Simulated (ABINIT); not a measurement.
ABINIT run on SnTe (F-43m, 2 atoms in the cell): self-consistent single point

Method: LDA (PW92), norm-conserving pseudopotentials (PseudoDojo nc-sr-04 LDA standard) (plane waves; ABINIT 10.0.3).

Input as run:

```
# SnTe, PseudoDojo nc-sr-04 LDA standard
pp_dirpath "./"
pseudos "Sn.upf, Te.upf"
acell 5.0813951946 5.0813951946 5.0813951946 Angstrom
rprim
        -0.0000000000    0.7071067812    0.7071067812
         0.7071067812    0.0000000000    0.7071067812
         0.7071067812    0.7071067812    0.0000000000
natom 2
ntypat 2
znucl 50 52
typat 1 2
xcart
         0.0000000000    0.0000000000    0.0000000000
        10.1849312271   10.1849312271   10.1849312271
ecut 82 Ry
occopt 7
tsmear 0.00367493
nband 21
kptopt 1
ngkpt 3 3 3
nshiftk 1
shiftk 0 0 0
nstep 60
tolvrs 1.0e-11
prtwf 0
prtden 0
```

Output (repeated stretches shortened):

```
 Symmetries : space group F-4 3 m (#216); Bravais cF (face-center cubic)

 -outvars: echo values of preprocessed input variables --------
            acell      9.6024452908E+00  9.6024452908E+00  9.6024452908E+00 Bohr
             ecut      4.10000000E+01 Hartree
              ixc       -1012
         kptrlatt        3    0    0      0    3    0      0    0    3
          kptrlen      2.88073359E+01
            natom           2
            nband          21
            ngfft          60      60      60
             nkpt           4
            nstep          60
             nsym          24
           ntypat           2
           occopt           7
            rprim     -0.0000000000E+00  7.0710678120E-01  7.0710678120E-01
                       7.0710678120E-01  0.0000000000E+00  7.0710678120E-01
                       7.0710678120E-01  7.0710678120E-01  0.0000000000E+00
          spgroup         216
           tolvrs      1.00000000E-11
           tsmear      3.67493000E-03 Hartree
            typat      1  2
             xred      0.0000000000E+00  0.0000000000E+00  0.0000000000E+00
                       7.5000000000E-01  7.5000000000E-01  7.5000000000E-01
            znucl       50.00000   52.00000

== DATASET  1 ==================================================================

 Real(R)+Recip(G) space primitive vectors, cartesian coordinates (Bohr,Bohr^-1):
 R(1)=  0.0000000  6.7899542  6.7899542  G(1)= -0.0736382  0.0736382  0.0736382
 R(2)=  6.7899542  0.0000000  6.7899542  G(2)=  0.0736382 -0.0736382  0.0736382
 R(3)=  6.7899542  6.7899542  0.0000000  G(3)=  0.0736382  0.0736382 -0.0736382
 Unit cell volume ucvol=  6.2608100E+02 bohr^3
 Angles (23,13,12)=  6.00000000E+01  6.00000000E+01  6.00000000E+01 degrees

 getcut: wavevector=  0.0000  0.0000  0.0000  ngfft=  60  60  60
         ecut(hartree)=     41.000   => boxcut(ratio)=   2.16777

12 -1012 2 -1 1608                            pspcod,pspxc,lmax,lloc,mmax
     nproj     2     2     2     0

12 -1012 3 -1 1278                            pspcod,pspxc,lmax,lloc,mmax
     nproj     3     2     2     2

   2.06001102E+03                                ecore*ucvol(ha*bohr**3)

_setup2: Arith. and geom. avg. npw (full set) are    7853.593    7853.565

--- !BeginCycle
solver: {iscf: 7, nstep: 60, nline: 4, wfoptalg: 0, }
tolerances: {tolvrs: 1.00E-11, }
...

     iter   Etot(hartree)      deltaE(h)  residm     vres2
 ETOT  1  -181.92481119103    -1.819E+02 7.476E-01 2.041E+02
 ETOT  2  -183.12483081042    -1.200E+00 1.997E-02 9.577E+01
 ETOT  3  -183.13321933244    -8.389E-03 7.699E-04 8.012E+00
 ETOT  4  -183.13391720663    -6.979E-04 3.646E-04 7.474E-02
 ETOT  5  -183.13391884170    -1.635E-06 3.282E-05 2.547E-02
 ETOT  6  -183.13392044093    -1.599E-06 1.699E-05 3.698E-03
   [... 2 lines left out ...]
 ETOT  9  -183.13392090961    -2.092E-09 6.827E-08 3.348E-07
 ETOT 10  -183.13392090963    -2.385E-11 4.260E-08 2.154E-08
 ETOT 11  -183.13392090963     2.586E-12 3.145E-09 5.116E-10
 ETOT 12  -183.13392090963     5.684E-13 2.140E-09 4.616E-11
 ETOT 13  -183.13392090963     1.478E-12 1.463E-10 2.433E-13

 At SCF step   13       vres2   =  2.43E-13 < tolvrs=  1.00E-11 =>converged.

 Cartesian components of stress tensor (hartree/bohr^3)
  sigma(1 1)=  9.34188215E-05  sigma(3 2)=  0.00000000E+00
  sigma(2 2)=  9.34188215E-05  sigma(3 1)=  0.00000000E+00
  sigma(3 3)=  9.34188215E-05  sigma(2 1)=  0.00000000E+00

 ----iterations are completed or convergence reached----

 reduced coordinates (array xred) for    2 atoms
       0.000000000000      0.000000000000      0.000000000000
       0.750000000000      0.750000000000      0.750000000000
 cartesian forces (eV/Angstrom) at end:
    1     -0.00000000000000     0.00000000000000    -0.00000000000000
    2      0.00000000000000    -0.00000000000000     0.00000000000000
 frms,max,avg= 3.0506159E-29 4.7793966E-29   0.000E+00  0.000E+00  0.000E+00 e/A
 length scales=  9.602445290755  9.602445290755  9.602445290755 bohr
              =  5.081395194600  5.081395194600  5.081395194600 angstroms
 Fermi (or HOMO) energy (hartree) =   0.06443   Average Vxc (hartree)=  -0.30156
 Eigenvalues (hartree) for nkpt=   4  k points:
 kpt#   1, nband= 21, wtk=  0.03704, kpt=  0.0000  0.0000  0.0000 (reduced coord)
  -1.27464   -1.27464   -1.27464   -1.27456   -1.27456   -0.72354   -0.72354   -0.72354
  -0.72313   -0.72313   -0.35687   -0.12171    0.00127    0.00127    0.00127    0.10925
   0.10925    0.10925    0.21664    0.31302    0.31302
      occupation numbers for kpt#   1
   2.00000    2.00000    2.00000    2.00000    2.00000    2.00000    2.00000    2.00000
   2.00000    2.00000    2.00000    2.00000    2.00000    2.00000    2.00000    0.00000
   0.00000    0.00000    0.00000    0.00000    0.00000
 prteigrs : prtvol=0 or 1, do not print more k-points.

--- !EnergyTerms
comment             : Components of total free energy in Hartree
kinetic             :  1.03414195443286E+02
hartree             :  5.74665459779755E+01
xc                  : -4.58011545582964E+01
Ewald energy        : -8.95302422955394E+01
psp_core            :  3.29032666839595E+00
local_psp           : -1.60894575357949E+02
non_local_psp       : -5.10790167865383E+01
internal            : -1.83133920908665E+02
'-kT*entropy'       : -9.62546607493573E-10
total_energy        : -1.83133920909628E+02
total_energy_eV     : -4.98332741965876E+03
band_energy         : -2.10867509235160E+01
...

-Cartesian components of stress tensor (GPa)         [Pressure= -2.7485E+00 GPa]
- sigma(1 1)=  2.74847616E+00  sigma(3 2)=  0.00000000E+00
- sigma(2 2)=  2.74847616E+00  sigma(3 1)=  0.00000000E+00
- sigma(3 3)=  2.74847616E+00  sigma(2 1)=  0.00000000E+00

 Calculation completed.
```

The run converged in 13 iterations.

This is a hypothetical zinc-blende form of SnTe, which crystallises in the rock-salt structure at ambient conditions. The starting cell comes from a database of computed structures, without a prior relaxation at this level. Its lattice was rescaled by up to half a per cent.

Cost on one core of a shared machine: roughly 40 s.
